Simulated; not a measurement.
**Response to strain in LiF**

The reference is LiF in the rock salt structure (space group Fm-3m, No. 225; a = 4.008 Å). Axes: x, y, z lie along the cube axes.

Strains are applied to the cell, with the other cell strains held at zero, and any free atomic positions relax.

Calculations: PBEsol (PAW; 420 eV plane waves; scalar-relativistic without spin-orbit coupling).

Notes on the quantities. energy relative to the base: free energy F; pressure: mean of the normal stresses, compression positive.

```
case                            band gap  shortest interatomic distance  energy relative to the base   electron mass   pressure
------------------------------  --------  -----------------------------  ---------------------------  --------------  ---------
base                             9.05 eV                     3.787 bohr                   0 meV/atom  0.88 mₑ (at Γ)  -0.01 GPa
uniaxial strain ε_zz = −3.00 %   9.30 eV                     3.673 bohr                +3.2 meV/atom  0.90 mₑ (at Γ)   2.48 GPa
uniaxial strain ε_zz = −2.50 %   9.26 eV                     3.692 bohr                +2.2 meV/atom  0.90 mₑ (at Γ)   2.02 GPa
uniaxial strain ε_zz = −1.50 %   9.17 eV                     3.730 bohr                +0.7 meV/atom  0.89 mₑ (at Γ)   1.15 GPa
uniaxial strain ε_zz = −1.00 %   9.13 eV                     3.749 bohr                +0.3 meV/atom  0.89 mₑ (at Γ)   0.75 GPa
uniaxial strain ε_zz = −0.50 %   9.09 eV                     3.768 bohr                +0.1 meV/atom  0.89 mₑ (at Γ)   0.36 GPa
uniaxial strain ε_zz = +0.50 %   9.00 eV                     3.787 bohr                +0.1 meV/atom  0.88 mₑ (at Γ)  -0.36 GPa
uniaxial strain ε_zz = +1.00 %   8.95 eV                     3.787 bohr                +0.3 meV/atom  0.88 mₑ (at Γ)  -0.70 GPa
uniaxial strain ε_zz = +2.00 %   8.84 eV                     3.787 bohr                +1.2 meV/atom  0.87 mₑ (at Γ)  -1.33 GPa
uniaxial strain ε_zz = +2.50 %   8.80 eV                     3.787 bohr                +1.8 meV/atom  0.87 mₑ (at Γ)  -1.62 GPa
```

Masses are band curvatures over ±0.01 Å⁻¹ around the edge. Stability against distortions was not tested.
